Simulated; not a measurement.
# MgS under a change: S → Ir

The reference is MgS in the rock salt structure (space group Fm-3m, No. 225; a = 5.230 Å).

Now apply this change: full substitution S → Ir; the structure is relaxed again.

Method: PBE (PAW, without spin-orbit coupling), earlier PAW set. Settings: 15×15×15 k-points, 0.05 eV Fermi–Dirac smearing, for the changed cell.

The density rises by 7.54 g/cm³ to 10.16 g/cm³ and the lattice parameter a decreases by 0.018 Å, from 5.230 Å to 5.212 Å. The space group stays Fm-3m (No. 225) and the shortest interatomic distance drops by 0.009 Å, from 2.615 Å to 2.606 Å. The band gap goes from 2.76 eV to zero.

Stability against distortions was not tested. As relaxed here, MgIr is a hypothetical phase, not in the database extracts checked. The final runs are not spin-polarised. An odd electron count without spin: MgIr. MgIr has a high density of states at the Fermi level and may be magnetic at this level.
